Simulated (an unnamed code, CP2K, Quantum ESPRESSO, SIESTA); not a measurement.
# One structure in several programs: Y2C (P1, 3 atoms in the cell)

Self-consistent single point.

```yaml
crystal:
  lattice:
    - [1.81014, 1.04508, 6.11692]
    - [-1.81014, 1.04508, 6.11692]
    - [0.00000, -2.09016, 6.11692]
  atoms:
    - { symbol: Y, position: [0.77124, 0.73850, 0.71414] }
    - { symbol: Y, position: [0.27971, 0.25504, 0.24502] }
    - { symbol: C, position: [0.94905, 0.00647, 0.04084] }
```

Shared settings, as the unnamed code writes them: kpoints.mp_grid.grid = 6 6 6; scf.occupations.method = gaussian; scf.occupations.width = 0.272 eV. Potentials and cutoffs stand in the table.

| code | model | pressure (GPa) | largest force (eV/Å) | cutoff |
|---|---|---|---|---|
| SIESTA | LDA PW92, numerical atomic orbitals TZP, PseudoDojo LDA standard norm-conserving potentials (rewritten from UPF to PSML) | -5.23 | 1.157 | grid 350 Ry |
| CP2K | LDA (Pade form), GPW, DZVP-MOLOPT-SR-GTH basis, GTH-PADE potentials (GTH_POTENTIALS) | -5.00 | 1.000 | grid 500 Ry |
| Quantum ESPRESSO | LDA (PZ), GBRV 1.5 ultrasoft (LDA) pseudopotentials | -4.50 | 1.062 | 40 Ry |
| unnamed code | LDA (PW92), PAW files made with PBE | -4.46 | 1.053 | 420 eV |

Size of the force on each atom (eV/Å): Sizes of forces hide their directions.

```json
[
 {"code": "SIESTA", "Y1": "0.643", "Y2": "0.716", "C3": "1.157"},
 {"code": "CP2K", "Y1": "0.633", "Y2": "0.655", "C3": "1.000"},
 {"code": "Quantum ESPRESSO", "Y1": "0.636", "Y2": "0.676", "C3": "1.062"},
 {"code": "unnamed code", "Y1": "0.639", "Y2": "0.674", "C3": "1.053"}
]
```

The spread over the programs that give each value: pressure within 0.77 GPa; largest force within 0.157 eV/Å.

SIESTA and CP2K use small atom-centred bases, whose incompleteness enters pressures, forces and empty levels differently from a plane-wave cutoff. The unnamed code's pressure is given at a fixed set of plane waves, as the other plane-wave codes print theirs; with its correction for the finite basis it is -4.40 GPa. The same LDA comes in different parametrisations, which differ slightly. In the force vectors, SIESTA (by 0.099) lies more than 0.08 eV/Å from the median of the plane-wave programs.

The starting cell comes from a database of computed structures (which also holds hypothetical and non-ambient phases and stackings), without a prior relaxation at this level. Its atoms were displaced at random from the sites of space group no. 166.

Keys are those of the unnamed code.
